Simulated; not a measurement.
System: Au vacancy in Cu3Au (Pm-3m) (neutral cell). Level of theory: PBE, PAW (plane waves to 420 eV).

32-site cell at the relaxed PBE lattice, a 2×2×2 k-point mesh shifted by half a step, smearing 0.10 eV, spin-restricted, no finite-size correction. No zero-point or tunnelling terms. Spin-orbit coupling is left out. Forms of the defect that were not tried may lie lower. The start lies 0.33 eV above the lowest site run (PBE).

Barriers: single points on a 4×4×4 k-point mesh shifted by half a step at the bands' geometries (they differ from the bands' own by up to 0.21 eV, and are uncertain by about as much).

The step: one Cu neighbour of the other sublattice jumps into the vacancy and becomes an antisite. Atoms about the jump, Cartesian Å from the middle of the jump, before and after:

| atom | x0 | y0 | z0 | x1 | y1 | z1 |
|---|---|---|---|---|---|---|
| Cu1 | 0.00 | 0.92 | 0.92 | 0.00 | -0.92 | -0.92 |
| Cu2 | 1.84 | -0.92 | 0.92 | 1.84 | -0.92 | 0.92 |
| Cu3 | -1.84 | 0.92 | -0.92 | -1.85 | 0.92 | -0.93 |
| Cu4 | -1.85 | -0.92 | 0.92 | -1.84 | -0.92 | 0.92 |
| Cu5 | 1.85 | 0.92 | -0.92 | 1.85 | 0.92 | -0.93 |
| Au6 | 0.00 | -0.92 | 2.86 | 0.00 | -0.86 | 2.81 |
| Au7 | 0.00 | 2.86 | -0.92 | 0.00 | 2.81 | -0.87 |
| Cu8 | 0.00 | 0.92 | -2.77 | 0.00 | 0.93 | -2.77 |
| Cu9 | 0.00 | -2.76 | 0.92 | 0.00 | -2.77 | 0.93 |

### Question
Give the saddle-point geometry and the barrier.

### Answer

| atom | x | y | z |
|---|---|---|---|
| Cu1 | 0.00 | 0.10 | 0.10 |
| Cu2 | 1.98 | -0.99 | 0.96 |
| Cu3 | -1.98 | 0.97 | -1.00 |
| Cu4 | -1.98 | -0.99 | 0.96 |
| Cu5 | 1.98 | 0.97 | -1.00 |
| Au6 | 0.00 | -0.84 | 2.76 |
| Au7 | 0.00 | 2.77 | -0.85 |
| Cu8 | 0.00 | 0.88 | -2.71 |
| Cu9 | 0.00 | -2.70 | 0.88 |
It lies 0.50 eV above the start and 0.82 eV above the end. The saddle point's order was not checked, and it lies on a symmetry element of the cell, where a band can be held.
